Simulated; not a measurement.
# Migration barriers: interstitial Na in wurtzite ZnO, charge state +1

Defect migration in wurtzite ZnO: interstitial Na, charge state +1. Computed with PBE, PAW (plane waves to 420 eV).

Cell of 72 host sites held at the relaxed PBE lattice; one k-point at (0.125, 0.250, 0.250); Fermi-Dirac width 0.01 eV, spin-restricted; finite-size errors left in. Static, classical nuclei. The charge state is imposed; whether it is stable for some Fermi level was not computed. Sites that were not tried may lie lower.

Barriers: single points on a 2×2×2 k-point mesh shifted by half a step along c at the bands' geometries.

```
Route                                       Start site over the lowest site run (eV)  Hop (Å)  Forward barrier (eV)  Backward barrier (eV)                                            Neighbours at the start                                               Neighbours at the saddle  Saddle order  Forward, on the band's own sampling (eV)
------------------------------------------  ----------------------------------------  -------  --------------------  ---------------------  -----------------------------------------------------------------  ---------------------------------------------------------------------  ------------  ----------------------------------------
a concerted move, in which Na travels most                                      0.00     1.92                  0.95                   0.15  3 O at 2.16, 2 O at 2.40, O at 2.41; 3 Zn at 2.38, 3 Zn at 2.66 Å  O at 2.02, O at 2.09, O at 2.24; Zn at 2.45, Zn at 2.51, Zn at 2.58 Å   first order                                      0.94
a concerted move, in which Na travels most                                      0.00     2.50                  1.04                   0.24  3 O at 2.16, 2 O at 2.40, O at 2.41; 3 Zn at 2.38, 3 Zn at 2.66 Å              O at 2.04, O at 2.16, O at 2.30; Zn at 2.38, Zn at 2.53 Å   first order                                      1.03
```

Paths come from CI-NEB runs. Both routes in the table end in a different, higher-lying state (0.80 eV above the start), not in an equivalent of the start, so neither is by itself a complete step of long-range migration. On the 1.92 Å route Na pushes a Zn atom 1.51 Å away.   A further band (a concerted move, in which Na travels most, 3.28 Å) gave 0.60 eV forward on its own sampling, 0.60 eV above the lowest site run, but its whole barrier lies in one image, so it is not taken as a result.

The whole set of runs took roughly 3.0 core-hours.
